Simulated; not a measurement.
Take NaI in the rock salt structure (space group Fm-3m, No. 225) as the base.

```
CELL_PARAMETERS angstrom
      0.00000     3.20105     3.20105
      3.20105     0.00000     3.20105
      3.20105     3.20105     0.00000
ATOMIC_POSITIONS crystal
  Na 0.00000 0.00000 0.00000
  I  0.50000 0.50000 0.50000
```

Cartesian axes are those of the cell as printed.

Method: plane-wave PAW DFT at the PBEsol level (unnamed code 420 eV), scalar-relativistic without spin-orbit coupling.

Strains are applied to the cell and any free atomic positions relax; under biaxial strain the out-of-plane vector relaxes too.

One change was made to it. Results:

```json
[
 {"quantity": "valence-band top at Γ (three highest levels, from the VBM)", "base": "0.00, 0.00, 0.00 eV", "after": "0.00, 0.00, -0.05 eV"},
 {"quantity": "band gap", "base": "3.60 eV", "after": "3.48 eV"},
 {"quantity": "gap character", "base": "direct at Γ", "after": "direct at Γ"},
 {"quantity": "energy relative to the base (free energy F)", "base": "0 meV/atom", "after": "+4.6 meV/atom"}
]
```

Q: What was done to the base?
A. biaxial strain +2.50 %, plane normal [001], relaxed out of plane
B. biaxial strain +1.00 %, plane normal [001], relaxed out of plane
C. biaxial strain −1.00 %, plane normal [001], relaxed out of plane
D. biaxial strain +1.50 %, plane normal [001], relaxed out of plane

A: A, biaxial strain +2.50 %, plane normal [001], relaxed out of plane. For comparison, the band gap in the other runs: biaxial strain +1.50 %, plane normal [001], relaxed out of plane gives 3.53 eV; biaxial strain +1.00 %, plane normal [001], relaxed out of plane gives 3.55 eV; biaxial strain −1.00 %, plane normal [001], relaxed out of plane gives 3.63 eV.

Spin-orbit coupling, missing from the scalar runs, can matter with I. No phonon test of stability was made. Labels are those of the standard path for the cell's own space group.
